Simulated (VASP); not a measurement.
# Band gap of insulating or semiconducting compounds of the cubic perovskite structure type: r2SCAN against PBE

VASP (plane waves, PAW); cells keep the symmetry of their structure type. No spin-orbit coupling. PBE gaps are read over mesh and path in cells relaxed at that level, r2SCAN gaps over mesh and path in cells relaxed at that level, except that KZnF3 is taken at a round lattice constant of 4.05 Å (PBE cell: 4.129 Å). The two cells differ, so the slope holds a volume effect too.

Here x stands for PBE gap and y for r2SCAN gap.

| solid | PBE gap (eV) | r2SCAN gap (eV) | cut-off (eV) |
|---|---|---|---|
| CsSnI3 | 0.38 | 0.36 | 520 |
| BaTiO3 | 1.70 | 2.12 | 520 |
| SrTiO3 | 1.80 | 2.26 | 520 |
| KTaO3 | 2.11 | 2.58 | 520 |
| CsPbCl3 | 2.21 | 2.48 | 520 |
| BaZrO3 | 3.12 | 3.66 | 520 |
| BaHfO3 | 3.54 | 4.12 | 520 |
| KZnF3 | 3.65 | ? | 520 |

Taking a straight line for y over the 7 complete rows: With u = x - 2.1, the rows have u = -1.7200, -0.4000, -0.3000, 0.0100, 0.1100, 1.0200, 1.4400. Means: u 0.022857, y 2.511. About the means, the sum of products is 7.4176 and the sum of squares of u is 6.3309; the slope is their ratio. Least squares gives y = 2.485 + 1.1716·u. Residuals (row less fit): -0.110, 0.104, 0.126, 0.083, -0.134, -0.020, -0.052; standard error 0.116 (degrees of freedom: 5). The slope is 1.17 with a standard error of 0.046.

Problem. What does the fit predict for y at x = 3.65, and how far is the calculated value from it?

Solution. u = 1.5500, so y = 2.485 + 1.1716 × 1.5500 = 4.301 eV. The calculation gives 4.58 eV, 0.279 eV above the prediction (6.6 % of the range of y in the table). The row lies outside the fitted rows, so this is an extrapolation. From the scatter of the fitted rows alone, a prediction at this place has a standard error of 0.142 eV, so the miss is 2.0 times that.

CsSnI3 is here the ideal cubic form; the compound distorts at low or room temperature. BaTiO3 is here the ideal cubic form; the compound distorts at low or room temperature. SrTiO3 is here the ideal cubic form; the compound distorts at low or room temperature. CsPbCl3 is here the ideal cubic form; the compound distorts at low or room temperature. Spin-orbit coupling is left out, which can shift this property for CsSnI3, KTaO3, CsPbCl3, BaHfO3. The rows are a random draw from the solids of this series computed here; series whose standard error about the line passes 12 to 30 % of the range of y, or with no trend, aren't shown in this form.
